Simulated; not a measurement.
Base system: CdTe in the rock salt structure (space group Fm-3m, No. 225; a = 6.024 Å; a model cell; relaxed with 0.1 eV smearing). Axes: x, y, z lie along the cube axes.

Computed with PBE-D3(BJ)/PAW, scalar-relativistic without spin-orbit coupling.

Modification: uniaxial strain ε_yy = +1.41 %, all other strain components held at zero, atoms relaxed at fixed cell.

**Question.** Predict the stress tensor and what it implies for the stiffness.

**Answer.** Stress of the strained cell less that of the base (GPa, compression positive):
```
   -0.4     0.0     0.0
    0.0    -1.3     0.0
    0.0     0.0    -0.4
```

Then −Δσ_ii/ε with ε = 0.0141 gives secant stiffness values (nonlinear terms included at this strain): C22 ≈ 94 GPa, C12 ≈ 29 GPa and C23 ≈ 29 GPa.

Whether these cells are dynamically stable was not tested. The final runs are not spin-polarised. This is not the structure that CdTe has at room temperature and ambient pressure.
